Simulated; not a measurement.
Surface energy of the (210) surface of bcc V in its 1x1 cell, outermost plane spacing 0.67 Å in the ideal cut, worked from total energies, which count from the potentials' own zero.

These are PBE (plane waves to 420 eV, PAW) values and carry that method's errors.

Slab: 16 atoms, 10.1 Å thick at the start (thin: gaps and levels are the slab's own); k 13x6x1, smearing 0.1 eV, dipole-corrected; all atoms relaxed; held to the start's symmetry, so lower structures may exist; no spin, no spin-orbit, no U.

| quantity | value |
|---|---|
| slab, V16 | -46592.2585 eV |
| bulk cell, V, on the slab's in-plane mesh | -2912.4112 eV |
| area of one face | 20.087 Å² |

### Question
What surface energy follows, as the mean over the slab's two faces?

### Answer
the slab holds N = 16 bulk cells, so E(slab) − N·E(bulk) = 6.321 eV. Divided by 2A = 40.17 Å² this is 157.3 meV/Å², and with 1 eV/Å² = 16.02 J/m², γ = 2.52 J/m².
